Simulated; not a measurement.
# Zn(O,S) alloys, wurtzite start, 16-atom cells

Cells and atoms relaxed. Order is of the mixed sites (0 random, negative unlike neighbours favoured); cells of high symmetry are ordered arrangements. Enthalpies are against end members in the wurtzite type. ZnS need not be stable in the wurtzite type, so that mixing against the stable forms can cost more.

All values below come from PBE (plane waves to 420 eV, PAW). No spin–orbit coupling; PBE gaps are too small against experiment.

| site fractions | space group | order in the first shell | volume (Å³/atom) | mixing enthalpy (meV a site of the first mixed sublattice) | PBE gap (eV) |
|---|---|---|---|---|---|
| (1) O 0.125, S 0.875 | Pm | -0.14 | 19.02 | 59 | 1.45 |
| (2) O 0.250, S 0.750 | Pmc2_1 | -0.11 | 17.86 | 92 | 1.48 |
| (3) O 0.250, S 0.750 | Pmc2_1 | -0.11 | 17.86 | 92 | 1.48 |
| (4) O 0.375, S 0.625 | P1 | -0.07 | 16.80 | 124 | 1.18 |
| (5) O 0.375, S 0.625 | P1 | -0.07 | 16.80 | 124 | 1.18 |
| (6) O 0.500, S 0.500 | P1 | -0.17 | 15.87 | 154 | 0.74 |
| (7) O 0.500, S 0.500 | Pca2_1 | 0.00 | 15.74 | 120 | 1.27 |
| (8) O 0.500, S 0.500 | Pna2_1 | -0.33 | 15.80 | 91 | 1.43 |
| (9) O 0.625, S 0.375 | P1 | -0.07 | 14.84 | 127 | 1.07 |
| (10) O 0.625, S 0.375 | P1 | -0.07 | 14.84 | 127 | 1.07 |
| (11) O 0.625, S 0.375 | Pm | -0.24 | 14.89 | 133 | 0.64 |
| (12) O 0.625, S 0.375 | P1 | -0.24 | 14.86 | 113 | [?] |
| (13) O 0.750, S 0.250 | Pmc2_1 | -0.11 | 13.94 | 95 | 1.06 |
| (14) O 0.875, S 0.125 | Pm | -0.14 | 13.12 | 68 | 0.79 |

Question: Some entries are withheld; supply them.

Answer: 
- (12) O 0.625, S 0.375, PBE gap (eV): 1.11
